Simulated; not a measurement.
Output of an unnamed-code run (abridged):

```
Pseudopotentials: kind: paw
Pseudopotential: Zr, paw, valence charge 12
Pseudopotential: Al, paw, valence charge 3
Pseudopotential: Zn, paw, valence charge 12
Crystal: 6 atoms, lattice volume = 105.077 Å³
Basis set: ecut = 420 eV, 2061 PW (Γ), exchange–correlation on 72×72×72 points (8 copies of the dense FFT grid, shifted against one another)
Bands: 29, of which v1, the nominal top of the filled ones, is band 23 counted from 1 (22 counted from 0)
Symmetry: 12 space group operations
Space group: R-3m (ITA 166), of the structure as read, at distance tolerance 4.7e-5 Å
k-points: 44 of 343
PAW frozen core: Zr, regenerated for the run's functional, and the local potential with it
PAW frozen core: Al, regenerated for the run's functional, and the local potential with it
PAW frozen core: Zn, regenerated for the run's functional, and the local potential with it
Initial density: superposition of atomic densities (chi_scale 0.1, normalization cell, long waves kept (reshape's long-wave potential 0.00 eV rms))
Initial wavefunctions: pseudopotential atomic-orbital guess
Eigensolver: davidson
Functional: x = pbesol(κ = 0.804, μ = 0.12345679012345678), c = pbesol(β = 0.046)
SCF iter   1: F=—  HF=-13117.163673 eV  |F-HF|=—  |Δ(HF+E_count)|=         —  Δρ=1.05e-1  dr2=1.10e1  ethr=3.10e-3  ⟨swp⟩=6.7  Hψ=6326  notcnv=0
all-band conjugate gradients solve this SCF's bands
preconditioner: auto → Kerker (q_TF=auto, 2.369 Å⁻¹)
SCF iter   2: F=—  HF=-13115.647622 eV  |F-HF|=—  |Δ(HF+E_count)|=    1.52e0  Δρ=3.25e-2  dr2=2.04e0  ethr=3.10e-3  ⟨swp⟩=2.0  Hψ=2436  notcnv=0  defer=60
SCF iter   3: F=—  HF=-13115.195185 eV  |F-HF|=—  |Δ(HF+E_count)|=   4.52e-1  Δρ=2.09e-2  dr2=6.64e-1  ethr=3.10e-3  ⟨swp⟩=2.8  Hψ=2216  notcnv=0  defer=61
SCF iter   4: F=—  HF=-13115.035065 eV  |F-HF|=—  |Δ(HF+E_count)|=   1.60e-1  Δρ=3.05e-3  dr2=2.10e-2  ethr=1.48e-3  ⟨swp⟩=2.0  Hψ=2027  notcnv=0  defer=63
SCF iter   5: F=—  HF=-13115.031383 eV  |F-HF|=—  |Δ(HF+E_count)|=   3.68e-3  Δρ=2.18e-3  dr2=3.20e-3  ethr=4.66e-5  ⟨swp⟩=2.1  Hψ=2272  notcnv=0  defer=60
SCF iter   6: F=—  HF=-13115.030576 eV  |F-HF|=—  |Δ(HF+E_count)|=   8.07e-4  Δρ=5.07e-4  dr2=1.70e-4  ethr=7.12e-6  ⟨swp⟩=2.0  Hψ=1450  notcnv=0  defer=60
SCF iter   7: F=—  HF=-13115.030534 eV  |F-HF|=—  |Δ(HF+E_count)|=   4.23e-5  Δρ=1.29e-4  dr2=1.28e-5  ethr=3.77e-7  ⟨swp⟩=2.0  Hψ=1452  notcnv=0  defer=60
SCF iter   8: F=—  HF=-13115.030549 eV  |F-HF|=—  |Δ(HF+E_count)|=   1.45e-5  Δρ=2.55e-5  dr2=5.56e-7  ethr=2.86e-8  ⟨swp⟩=2.0  Hψ=1543  notcnv=0  defer=60
SCF iter   9: F=-13115.030548 eV  HF=-13115.030548 eV  |F-HF|=2.34e-8  |Δ(HF+E_count)|=   1.23e-7  Δρ=5.49e-6  dr2=2.25e-8  ethr=2.22e-10  ⟨swp⟩=11.1  Hψ=5948  notcnv=0
SCF 1 converged in 9 iterations: F = -13115.030548 eV  dr2 = 2.25e-8
SCF converged after 9 iterations
Free energy (F): -13115.030548 eV
Harris-Foulkes:  -13115.030548 eV  (|F-HF|=2.34e-8)
Internal energy: -13115.003803 eV  (E = F + TS)
E sigma→0 (E₀):  -13115.017176 eV
Entropy (-TS):   -0.026745 eV (-4.457 meV/atom)
Fermi energy:    11.191268 eV
--- Per-component energies (eV) ---
  E_band       = -142.625597
  E_kinetic    = 850.061367
  E_local      = -3550.958962  (includes V_loc(G=0)·N_el)
  E_nonlocal   = 997.841754
  E_hartree    = 1341.634561
  E_xc         = -499.704796
  E_vxc        = -507.302701  (∫ρ·V_xc dr)
  E_paw        = -9046.788395  (= ΣΔE_a)
  E_vpaw       = -615.528457  (= ΣTr[D̂ρ^β])
  E_aug_tail   = -0.000319  (compensation charges beyond the density's cutoff)
  E_ewald      = -3208.275227
  E_core_change = 1.186215  (= ΣΔE_core)
  E_smearing   = -0.026745  (= −TS)
  E_closure    = 0.000000  (closes the sum)
  Σ components = -13115.030548   (vs F -13115.030548, Δ=0.00e0)
--- Forces (eV/Å), atoms counted from 1 ---
  atom   1  Zr    -0.00000000    -0.00000000    -0.04139738
  atom   2  Zr     0.00000000     0.00000000     0.04139738
  atom   3  Al    -0.00000000     0.00000000    -0.00000000
  atom   4  Al    -0.00000000    -0.00000000     0.00000000
  atom   5  Al     0.00000000    -0.00000000     0.00000000
  atom   6  Zn     0.00000000    -0.00000000    -0.00000000
  max |Σ_I F_I| component: 1.39e-17 eV/Å
--- Stress (GPa, compression-positive) ---
       -3.426502       0.000000      -0.000000
       -0.000000      -3.426502       0.000000
       -0.000000       0.000000      -3.642010
  P = ⅓ Tr σ = -3.4983 GPa (-34.983 kbar)
  The stress holds the Pulay correction. Without it, at fixed plane waves, as pw.x and ABINIT print it: P = -3.5250 GPa
--- Band table (eV; the first three rows and the last of 44) ---
  k-point 0: bands = ["-37.3184", "-37.2357", "-15.4915", "-15.4716", "-15.4716", "-15.2539", "-15.2539", "-15.2203", "1.5411", "3.7555", "3.7555", "3.8572", "4.0191", "4.0191", "7.5721", "8.5740", "8.5740", "8.7712", "8.8373", "8.8581", "8.8581", [...]
  k-point 1: bands = ["-37.3155", "-37.2386", "-15.4964", "-15.4769", "-15.4724", "-15.2542", "-15.2485", "-15.2159", "1.7003", "3.7503", "3.7548", "3.8663", "4.0114", "4.0164", "6.8151", "8.1327", "8.2349", "8.2680", "8.8529", "9.1046", "9.5009", [...]
  k-point 2: bands = ["-37.3081", "-37.2460", "-15.5072", "-15.4881", "-15.4748", "-15.2551", "-15.2373", "-15.2057", "2.1397", "3.7384", "3.7573", "3.8953", "3.9936", "4.0107", "5.5981", "7.7428", "7.8441", "7.9862", "9.0928", "9.3921", "10.1390", [...]
  k-point 43: bands = ["-37.2910", "-37.2632", "-15.5308", "-15.5086", "-15.4636", "-15.2607", "-15.2171", "-15.1926", "3.0988", "3.6592", "3.8111", "3.8348", "4.0037", "4.0106", "4.6152", "6.6371", "7.4120", "8.6983", "9.1866", "9.5457", "10.4055", [...]
```

The structure:

```
CELL_PARAMETERS angstrom
      2.66596     1.53919     4.26785
     -2.66596     1.53919     4.26785
      0.00000    -3.07839     4.26785
ATOMIC_POSITIONS crystal
  Zr 0.62451 0.62451 0.62451
  Zr 0.37549 0.37549 0.37549
  Al 0.00000 0.50000 0.00000
  Al 0.00000 0.00000 0.50000
  Al 0.50000 0.00000 0.00000
  Zn 0.00000 0.00000 0.00000
```

Problem. Reconstruct the input of this run.

Solution. Other spellings and defaults could give the same log, and not every line can be read from it. The input that was run (DFT, PBEsol, plane waves, PAW files made with PBE):

Unnamed-code input:
```yaml
# Zr2Al3Zn
crystal:
  lattice:
    - [2.665960, 1.539193, 4.267845]
    - [-2.665960, 1.539193, 4.267845]
    - [0.000000, -3.078386, 4.267845]
  atoms:
    - { symbol: Zr, position_ang: [-0.000000, -0.000000, 7.995974] }
    - { symbol: Zr, position_ang: [0.000000, 0.000000, 4.807561] }
    - { symbol: Al, position_ang: [-1.332980, 0.769597, 2.133923] }
    - { symbol: Al, position_ang: [0.000000, -1.539193, 2.133923] }
    - { symbol: Al, position_ang: [1.332980, 0.769597, 2.133923] }
    - { symbol: Zn, position_ang: [0.000000, 0.000000, 0.000000] }
basis:
  ecutwfc: 420.0 eV
kpoints:
  mp_grid:
    grid: [7, 7, 7]
hamiltonian:
  xc: pbesol
  pseudopotentials:
    paw: { folder: ./paw }
    kind: paw
scf:
  occupations:
    method: gaussian
    width: 0.136 eV
output:
  forces: true
  eigenvalues: true
  stress: true
```

The starting cell comes from a database of computed structures (which also holds hypothetical and non-ambient phases and stackings), without a prior relaxation at this level. Its lattice was rescaled by a random factor within 2.5 % of one. With a pressure of about -3 GPa the cell is away from its equilibrium volume at this level. The unnamed code's pressure includes its estimate of the finite-basis (Pulay) stress.

The unnamed code is a quantum-chemistry and plane-wave program.
